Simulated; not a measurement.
Results of PBEsol (plane waves, PAW) for GeTe (model structure, started from the cinnabar type, Fm-3m, No. 225, 6 atoms in the cell).

Settings: plane-wave cutoff 500 eV, 12×12×4 k mesh (along the axes of the cell as run), Fermi–Dirac smearing 0.05 eV, scalar-relativistic PAW data made under PBE.

Cell (relaxed at this level):

```
CELL_PARAMETERS angstrom
      4.17351     0.00000     0.00000
     -2.08675     3.61436     0.00000
      0.00000     0.00000    10.22502
ATOMIC_POSITIONS crystal
  Ge 0.66667 0.00000 0.66667
  Ge 0.00000 0.66667 0.33333
  Ge 0.33333 0.33333 0.00000
  Te 0.66667 0.00000 0.16667
  Te 0.00000 0.66667 0.83333
  Te 0.33333 0.33333 0.50000
```

**Question.** Predict the band gap.

**Answer.** 
band gap: 0.19 eV (on the SCF k mesh)

Note: the relaxation could raise the start's symmetry but not lower it, so the cell can be a saddle point.

Spin–orbit coupling is not included; with these elements it can move the gap by several tenths of an eV or more.

A model structure was made by putting elements into a prototype or built by hand; it is no filed structure, need not be a known phase, and can be a saddle point held by its symmetry.
